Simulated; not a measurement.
# Effective masses and thermopower of C (R-3m)

Input:

```
CELL_PARAMETERS angstrom
     -0.02465     1.78566     1.78566
      1.78566    -0.02465     1.78566
      1.78566     1.78566    -0.02465
ATOMIC_POSITIONS crystal
  C  0.99985 0.99985 0.99985
  C  0.25015 0.25015 0.25015
```

Method: PBE, rigid bands (plane waves, PAW, scalar-relativistic). Condition of this run: biaxial stress in (111) of -22 GPa (compression positive) (the target of the relaxation). Geometry: cell and atoms relaxed with PBEsol, then loaded as said.

| Quantity | Result |
|---|---|
| band gap | 4.04 eV |
| electron conductivity mass (300 K, dilute) | 0.41 mₑ |
| hole conductivity mass (300 K, dilute) | 0.49 mₑ |
| effective density of states N_c (300 K) | 5.9e19 cm⁻³ |
| effective density of states N_v (300 K) | 2.0e19 cm⁻³ |
| density-of-states mass, electrons | 1.77 mₑ |
| density-of-states mass, holes | 0.85 mₑ |
| Seebeck coefficient, n-type 1e19 cm⁻³, 300 K | -368 μV/K |
| best n-type power factor at 300 K for τ = 10 fs (best axis; densities from 1e16 to 1e21 cm⁻³ tried, whether or not they can be reached) | 23 μW/(cm·K²) at 3e20 cm⁻³ |
| Seebeck coefficient, p-type 1e19 cm⁻³, 300 K | 329 μV/K |
| best p-type power factor at 300 K for τ = 10 fs (best axis; densities from 1e16 to 1e21 cm⁻³ tried, whether or not they can be reached) | 13.3 μW/(cm·K²) at 1e20 cm⁻³ |

Rigid bands; masses and Seebeck coefficients take one relaxation time τ for all states and one kind of carrier; polarons and phonon drag are left out. Spin-orbit coupling is left out. Geometry: cell and atoms relaxed with PBEsol.
